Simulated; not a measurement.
**TiCu (P4/nmm, No. 129)**

Computed with PBEsol (plane waves, PAW).

Settings: plane-wave cutoff 500 eV, 18×18×10 k mesh (along the axes of the cell as run), Fermi–Dirac smearing 0.1 eV, no spin polarisation, scalar-relativistic PAW data made under PBE.

Cell (relaxed at this level):

CuTi has the tetragonal space group P4/nmm, origin choice 1 (No. 129), Pearson symbol tP4. Lattice parameters: a = b = 3.077 Å, c = 5.840 Å, α = β = γ = 90.00°. Ti on 2c is surrounded by 5 Cu at 2.605–2.711 Å and 1 Cu at 3.129 Å and 4 Ti at 2.760 Å and 4 Ti at 3.077 Å. Cu on 2c is surrounded by 4 Cu at 2.524 Å and 4 Cu at 3.077 Å and 5 Ti at 2.605–2.711 Å and 1 Ti at 3.129 Å. (Neighbours: up to the widest gap in distance over summed covalent radii, below 1.35, at either atom.)

```json
{
 "band_gap": "zero (no gap)"
}
```

Computed values are for the static lattice.
